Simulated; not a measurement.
## Response to strain in BP

Base system: BP in the zinc blende structure (space group F-43m, No. 216; a = 4.520 Å). Axes: x, y, z lie along the cube axes.

Strains are applied to the cell and any free atomic positions relax; under biaxial strain the out-of-plane vector relaxes too.

The values are results of PBEsol, without spin-orbit coupling, not measurements.

Notes on the quantities. energy relative to the base: free energy F.

```csv
variant,out-of-plane strain,band gap,gap character,energy relative to the base
base,–,1.11 eV,–,0 meV/atom
"biaxial strain −3.00 %, plane normal [001], relaxed out of plane",+1.40 %,0.71 eV,"indirect, Γ → Γ–X (84 % along)",+27 meV/atom
"biaxial strain −2.50 %, plane normal [001], relaxed out of plane",+1.17 %,0.78 eV,"indirect, Γ → Γ–X (84 % along)",+18 meV/atom
"biaxial strain −1.50 %, plane normal [001], relaxed out of plane",+0.70 %,0.91 eV,"indirect, Γ → Γ–X (84 % along)",+6.5 meV/atom
"biaxial strain −1.00 %, plane normal [001], relaxed out of plane",+0.47 %,0.98 eV,"indirect, Γ → Γ–X (84 % along)",+2.9 meV/atom
"biaxial strain −0.50 %, plane normal [001], relaxed out of plane",+0.23 %,1.06 eV,"indirect, Γ → Γ–X (89 % along)",+0.7 meV/atom
"biaxial strain +0.50 %, plane normal [001], relaxed out of plane",-0.24 %,1.03 eV,"indirect, Γ → Γ–M (78 % along)",+0.7 meV/atom
"biaxial strain +1.00 %, plane normal [001], relaxed out of plane",-0.47 %,0.93 eV,"indirect, Γ → Γ–M (78 % along)",+2.8 meV/atom
"biaxial strain +1.50 %, plane normal [001], relaxed out of plane",-0.70 %,0.83 eV,"indirect, Γ → Γ–M (78 % along)",+6.1 meV/atom
"biaxial strain +2.50 %, plane normal [001], relaxed out of plane",-1.18 %,0.63 eV,"indirect, Γ → Γ–M (84 % along)",+17 meV/atom
```

No phonon test of stability was made. Labels are those of the standard path for the cell's own space group.
